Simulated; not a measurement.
The parent structure is Ru in the hcp (Mg type) structure (space group P6_3/mmc, No. 194; a = 2.7218 Å, c = 4.2939 Å; relaxed with 0.1 eV smearing). Axes: x lies along a and z along c of the hexagonal cell.

Level of theory: PBE, no SOC, earlier PAW set.

One thing is altered: a pure shear with ε_yz = ε_zy = 0.0156, atoms relaxed at fixed cell.

### Question
Predict the stress tensor and what it implies for the stiffness.

### Answer
Stress of the strained cell less that of the base (GPa, compression positive):
```
    0.1     0.0     0.0
    0.0     0.2    -5.7
    0.0    -5.7     0.5
```

Then −Δσ/γ with γ = 2ε = 0.0312 gives secant stiffness values (nonlinear terms included at this strain): C44 ≈ 183 GPa.

As a check, the harmonic strain energy −½ V₀ Δσ:ε is 7.7 meV/atom; the computed energy rise is 7.7 meV/atom.

No phonon test of stability was made. The final runs are not spin-polarised.
